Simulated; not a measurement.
# CdSe under a change: 1 layer

Consider CdSe in the zinc blende structure (space group F-43m, No. 216; a = 6.1963 Å). Axes: x, y, z lie along the cube axes.

Now apply this change: a free-standing slab of 1 layer (2 atoms, 2 a layer) is cut normal to [110], with 15 Å of vacuum and the in-plane cell held at bulk.

Method: PBE (plane waves to 420 eV, PAW, no SOC). Γ-centred 8×6×1 mesh, Fermi–Dirac width 0.05 eV, for the changed cell.

```csv
quantity,base,changed,shift
band gap,0.49 eV,1.63 eV,+1.14 eV
gap character,–,"indirect, U → Γ",–
smallest direct gap,0.49 eV,1.92 eV,+1.43 eV
```

Final structure:

```
CELL_PARAMETERS angstrom
      4.38143     0.00000     0.00000
      0.00000     6.19627     0.00000
      0.00000     0.00000    15.00000
ATOMIC_POSITIONS crystal
  Se 0.75000 0.46395 0.50000
  Cd 0.25000 0.28605 0.50000
```

Cost of the whole job for the changed cell (relaxation, final SCF and bands): about 60 core-seconds (a rough figure).

Gaps are read on the SCF mesh and a high-symmetry path. Stability against distortions was not tested. k-point labels follow each cell's own Brillouin zone.

The program is a code for electronic structure.
